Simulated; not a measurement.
Take RuBr3 (space group P6_3/mcm, No. 193; a = 6.5300 Å, c = 5.7996 Å; made of chains) as the base.

Level of theory: DFT with PBEsol, PAW potentials and a 420 eV plane-wave cutoff, spin-orbit coupling left out.

Base values:

| Property | Value |
|---|---|
| Pressure | 0.0 GPa |
| Band gap | zero |

The change: every lattice vector is stretched by 4.57 %, atoms relaxed at fixed cell.

**Question.** What does the calculation give for the largest internal atomic displacement, energy relative to the base, pressure and band gap after the change?

**Answer.** The largest internal atomic displacement comes out as 0.128 Å; the energy goes up by 18 meV/atom; the pressure (mean of the normal stresses, compression positive) goes from zero to -1.2 GPa; the band gap stays zero.

The cells carry an imposed strain or load. Symmetry keeps the Ru atoms evenly spaced along the chains, whereas in RuBr3 at room temperature they pair up, which can open a gap; this distortion was not tested. No Hubbard U is applied, and correlation can decide whether such a compound is a metal. The runs are not spin-polarised, so magnetic states are left out. No dispersion term is included in the PBEsol runs.
